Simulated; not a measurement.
Input and output of a self-consistent single point for CoPd3 (Pm-3m, 4 atoms in the cell) (unnamed code).

Method: LDA (PW92), PAW files made with PBE (plane waves; the unnamed code).

```
CoPd3
1.0
    3.89388     0.00000     0.00000
    0.00000     3.89388     0.00000
    0.00000     0.00000     3.89388
Co Pd
1 3
Cartesian
  0.00000   0.00000   0.00000
  0.00000   1.94694   1.94694
  1.94694   0.00000   1.94694
  1.94694   1.94694   0.00000
```
Moments meant for the start (each program seeds them in its own way; μB, in the order of the atoms Co Pd Pd Pd): 3.0 1.0 1.0 1.0.

Reference input (self-consistent single point, DFT, PBEsol, plane waves, PAW files made with PBE): basis.ecutwfc = 420 eV; kpoints.mp_grid.grid = 9 9 9; hamiltonian.xc = pbesol; hamiltonian.pseudopotentials = {kind: paw} (an earlier, softer set of the program's PAW files); magnetization.spin_polarized = true; scf.occupations.method = fermi_dirac; scf.occupations.width = 0.1 eV. This run's input differs from it in these lines:

Unnamed-code input:
```diff
@@ -16,3 +16,3 @@
 hamiltonian:
-  xc: pbesol
+  xc: lda
   pseudopotentials:
```

Output (repeated stretches shortened):

```
SCF iter   1: F=—  HF=-25600.913455 eV  |F-HF|=—  |Δ(HF+E_count)|=         —  Δρ=1.67e-1 (↑1.39e-1 ↓1.67e-1)  dr2=4.52e1  dr2_m=5.01e0  M=2.867 μB ∫|m|=2.959 μB  β_m=0.30  ethr=3.10e-3  ⟨swp⟩=5.5  Hψ=10936  notcnv=0  defer=38
Mixer restart at iter 1: flushing history
all-band conjugate gradients solve this SCF's bands
preconditioner: auto → Kerker (q_TF=auto, 2.813 Å⁻¹)
   [... lines left out ...]
SCF iter  13: F=—  HF=-25596.119533 eV  |F-HF|=—  |Δ(HF+E_count)|=   3.24e-8  Δρ=5.58e-6 (↑3.46e-6 ↓5.58e-6)  dr2=2.81e-8  dr2_m=7.53e-9  M=2.986 μB ∫|m|=3.148 μB  β_m=0.99  ethr=5.90e-10  ⟨swp⟩=1.8  Hψ=3559  notcnv=0  defer=213
SCF iter  14: F=-25596.119533 eV  HF=-25596.119533 eV  |F-HF|=6.56e-8  |Δ(HF+E_count)|=   1.52e-9  Δρ=9.20e-6 (↑1.92e-6 ↓9.20e-6)  dr2=7.45e-8  dr2_m=8.11e-9  M=2.986 μB ∫|m|=3.148 μB  ethr=3.96e-11  ⟨swp⟩=8.0  Hψ=12759  notcnv=0
SCF 1 converged in 14 iterations: F = -25596.119533 eV  dr2 = 7.45e-8
Magnetization: 2.9856 μB (36.9928 up, 34.0072 down)
Absolute magnetization: 3.1482 μB (∫|ρ↑−ρ↓|, with the PAW one-centre terms)
Spin contamination: 0.0929 ħ² per cell (⟨S²⟩ above its minimum at these occupations)
Per-site moments (μB) at R_I (Å): [(2.080724385176068, 1.1357726514832054), (0.32461138255824995, 1.1357726514832054), (0.32461138255824934, 1.1357726514832054), (0.3246113825582504, 1.1357726514832054)]
Free energy (F): -25596.119533 eV
Internal energy: -25595.898459 eV  (E = F + TS)
E sigma→0 (E₀):  -25596.008996 eV
Entropy (-TS):   -0.221073 eV (-55.268 meV/atom)
Fermi energy:    17.665133 eV
--- Forces (eV/Å), atoms counted from 1 ---
  atom   1  Co     0.00000000    -0.00000000     0.00000000
   [... zero for the other atoms too ...]
--- Stress (GPa, compression-positive) ---
      -17.600892       0.000000       0.000000
        0.000000     -17.600892       0.000000
       -0.000000       0.000000     -17.600892
  P = ⅓ Tr σ = -17.6009 GPa (-176.009 kbar)
  The stress holds the Pulay correction. Without it, at fixed plane waves, as pw.x and ABINIT print it: P = -17.6372 GPa
```

The run converged in 14 iterations. Against the reference run the pressure goes from -12.05 to -17.60 GPa and the size of the net moment hardly changes (0.77 to 0.75 μB/atom).

The starting cell comes from a database of computed structures (which also holds hypothetical and non-ambient phases and stackings), without a prior relaxation at this level. Its lattice was rescaled by a random factor within 2.5 % of one. The magnetic order is the one reached from the typed start; others were not searched systematically. With a pressure of about -18 GPa the cell is away from its equilibrium volume at this level. The unnamed code's pressure includes its estimate of the finite-basis (Pulay) stress.
